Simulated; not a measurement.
Starting structure for Al on the 1x1 (10-10) surface of wurtzite ZnO (cut with top plane O + Zn), one in a 2x1 cell, started at the site 'hollow O'.

Host crystal: wurtzite ZnO, with a band gap (PBE, scalar-relativistic without spin-orbit coupling).

```xyz
33
Lattice="6.5590 0.0000 0.0000 0.0000 5.2938 0.0000 0.0000 0.0000 28.5000" Properties=species:S:1:pos:R:3 pbc="T T T"
O      1.6397     1.9980     9.5337
O      4.9192     1.9980     9.5337
Zn     1.6397     5.4592     9.8703
Zn     4.9192     5.4592     9.8703
O      0.0000     4.6170    10.4747
O      3.2795     4.6170    10.4747
Zn     0.0000     2.6193    10.3425
Zn     3.2795     2.6193    10.3425
O      0.0000     1.9680    12.3364
O      3.2795     1.9680    12.3364
Zn     0.0000     5.2726    12.4339
Zn     3.2795     5.2726    12.4339
O      1.6397     4.6064    13.3227
O      4.9192     4.6064    13.3227
Zn     1.6397     2.5965    13.2567
Zn     4.9192     2.5965    13.2567
O      1.6397     1.9595    15.1773
O      4.9192     1.9595    15.1773
Zn     1.6397     5.2434    15.2433
Zn     4.9192     5.2434    15.2433
O      0.0000     4.6149    16.1636
O      3.2795     4.6149    16.1636
Zn     0.0000     2.6257    16.0661
Zn     3.2795     2.6257    16.0661
O      0.0000     1.9701    18.0253
O      3.2795     1.9701    18.0253
Zn     0.0000     5.2662    18.1575
Zn     3.2795     5.2662    18.1575
O      1.6397     4.6449    18.9663
O      4.9192     4.6449    18.9663
Zn     1.6397     2.8123    18.6297
Zn     4.9192     2.8123    18.6297
Al     0.8199     4.0393    20.6463
```

These are PBE (plane waves to 420 eV, PAW) values and carry that method's errors.

Model: 33-atom slab, 9.4 Å thick at the start under the adsorbate (thin: gaps and levels are the slab's own), 3x4x1 mesh, Fermi-Dirac 0.01 eV, dipole correction, 16 atoms held, the rest relaxed; no symmetry held; spin-polarised, no spin-orbit, no U, no dispersion correction. Held atoms (counted from 1): 1, 2, 3, 4, 5, 6, 7, 8, 9, 10, 11, 12, 13, 14, 15, 16.

**Question.** Which atoms move most when this structure relaxes, how far, and what energy is gained?

**Answer.** the energy falls by 0.99 eV. The run ends with a moment of 0.0 μB a cell. At the end it is bonded to O + Zn. In PBE it is, or lies within 0.03 eV of, the lowest of the starts that converged. Moves over a fifth of the largest (Å, atoms counted from 1):

```csv
atom,Δx,Δy,Δz
Al33,0.82,1.41,-0.09
Zn31,0.00,-0.25,0.57
```

Path of the relaxation:

```csv
step,E − E_final (eV)
1,0.994
3,0.347
5,0.213
7,0.117
8,0.070
10,0.013
12,0.000
16,0.000
```
